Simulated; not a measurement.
A 108-atom cell of Al vacancy + H interstitial in fcc Al, charge 0, off equilibrium (a step of a relaxation). Computed with PBE, PAW (plane waves to 420 eV). 4×4×4 shifted k-points, no spin polarisation. The relaxation began from host sites. No random moves were made, so the site's symmetry is held. Other starts of this defect can end lower.

```
108
Lattice="12.126 0.000 0.000 0.000 12.126 0.000 0.000 0.000 12.126" Properties=species:S:1:pos:R:3 pbc="T T T"
Al     0.000     2.021     2.021
Al     2.021     0.000     2.021
Al     2.021     2.021     0.000
Al     0.000     0.000     4.042
Al     0.000     2.021     6.063
Al     2.021     0.000     6.063
Al     2.021     2.021     4.042
Al     0.000     0.000     8.084
Al     0.000     2.021    10.105
Al     2.021     0.000    10.105
Al     2.021     2.021     8.084
Al     0.000     4.042     0.000
Al     0.000     6.063     2.021
Al     2.021     4.042     2.021
Al     2.021     6.063     0.000
Al     0.000     4.042     4.042
Al     0.000     6.063     6.063
Al     2.021     4.042     6.063
Al     2.021     6.063     4.042
Al     0.000     4.042     8.084
Al     0.000     6.063    10.105
Al     2.021     4.042    10.105
Al     2.021     6.063     8.084
Al     0.000     8.084     0.000
Al     0.000    10.105     2.021
Al     2.021     8.084     2.021
Al     2.021    10.105     0.000
Al     0.000     8.084     4.042
Al     0.000    10.105     6.063
Al     2.021     8.084     6.063
Al     2.021    10.105     4.042
Al     0.000     8.084     8.084
Al     0.000    10.105    10.105
Al     2.021     8.084    10.105
Al     2.021    10.105     8.084
Al     4.042     0.000     0.000
Al     4.042     2.021     2.021
Al     6.063     0.000     2.021
Al     6.063     2.021     0.000
Al     4.042     0.000     4.042
Al     4.042     2.021     6.063
Al     6.063     0.000     6.063
Al     6.063     2.021     4.042
Al     4.042     0.000     8.084
Al     4.042     2.021    10.105
Al     6.063     0.000    10.105
Al     6.063     2.021     8.084
Al     4.042     4.042     0.000
Al     4.042     6.063     2.021
Al     6.063     4.042     2.021
Al     6.063     6.063     0.000
Al     4.042     4.042     4.042
Al     4.042     6.063     6.063
Al     6.063     4.042     6.063
Al     6.063     6.063     4.042
Al     4.042     4.042     8.084
Al     4.042     6.063    10.105
Al     6.063     4.042    10.105
Al     6.063     6.063     8.084
Al     4.042     8.084     0.000
Al     4.042    10.105     2.021
Al     6.063     8.084     2.021
Al     6.063    10.105     0.000
Al     4.042     8.084     4.042
Al     4.042    10.105     6.063
Al     6.063     8.084     6.063
Al     6.063    10.105     4.042
Al     4.042     8.084     8.084
Al     4.042    10.105    10.105
Al     6.063     8.084    10.105
Al     6.063    10.105     8.084
Al     8.084     0.000     0.000
Al     8.084     2.021     2.021
Al    10.105     0.000     2.021
Al    10.105     2.021     0.000
Al     8.084     0.000     4.042
Al     8.084     2.021     6.063
Al    10.105     0.000     6.063
Al    10.105     2.021     4.042
Al     8.084     0.000     8.084
Al     8.084     2.021    10.105
Al    10.105     0.000    10.105
Al    10.105     2.021     8.084
Al     8.084     4.042     0.000
Al     8.084     6.063     2.021
Al    10.105     4.042     2.021
Al    10.105     6.063     0.000
Al     8.084     4.042     4.042
Al     8.084     6.063     6.063
Al    10.105     4.042     6.063
Al    10.105     6.063     4.042
Al     8.084     4.042     8.084
Al     8.084     6.063    10.105
Al    10.105     4.042    10.105
Al    10.105     6.063     8.084
Al     8.084     8.084     0.000
Al     8.084    10.105     2.021
Al    10.105     8.084     2.021
Al    10.105    10.105     0.000
Al     8.084     8.084     4.042
Al     8.084    10.105     6.063
Al    10.105     8.084     6.063
Al    10.105    10.105     4.042
Al     8.084     8.084     8.084
Al     8.084    10.105    10.105
Al    10.105     8.084    10.105
Al    10.105    10.105     8.084
H      1.516     0.000     0.000
```

### Question
Which atoms (counted from 1) feel the largest forces, and how much energy is released by the end of this relaxation?

### Answer

```tsv
atom	Fx	Fy	Fz	size (eV/Å)
Al2	-0.17	0.00	-0.18	0.25
Al3	-0.17	-0.18	0.00	0.25
Al10	-0.17	0.00	0.18	0.25
Al27	-0.17	0.18	0.00	0.25
Al36	0.24	0.00	0.00	0.24
Al82	0.16	0.00	0.16	0.23
Al74	0.16	0.00	-0.16	0.23
Al75	0.16	-0.16	0.00	0.23
Al99	0.16	0.16	0.00	0.23
```
Relaxation lowers the energy by 0.084 eV.
